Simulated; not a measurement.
Functionals compared on a constructed model of the (111) surface of silicon, c(2x8) T4 adatoms (bottom of the slab: one H an atom), in the program (plane waves, PAW). The structure was relaxed with PBE; the other rows are single points on it. Cutoff 420 eV (500 eV for r2SCAN).

Slab: 58 atoms, 9.9 Å thick at the start with caps and adatoms (thin: gaps and levels are the slab's own); k 5x3x1, smearing 0.025 eV, dipole-corrected; 16 atoms held, the rest relaxed; held to the part of the start's symmetry that mesh and held atoms allow; no spin, no spin-orbit, no U. In PBE it is, or lies within 0.01 eV a 1x1 cell of, the lowest of the 3 structures of its composition computed so far; subsurface sites and larger cells were not tried. These notes are the PBE run's.

| functional | gap of the slab on its k-mesh (eV) | highest filled level below the top vacuum level (eV) |
|---|---|---|
| PBE | 0.56 | 4.90 |
| r2SCAN | … | … |

Question: Complete the blanks.

Answer: 
- r2SCAN, gap of the slab on its k-mesh (eV): 0.64
- r2SCAN, highest filled level below the top vacuum level (eV): 5.04

The program is a code for electronic structure.
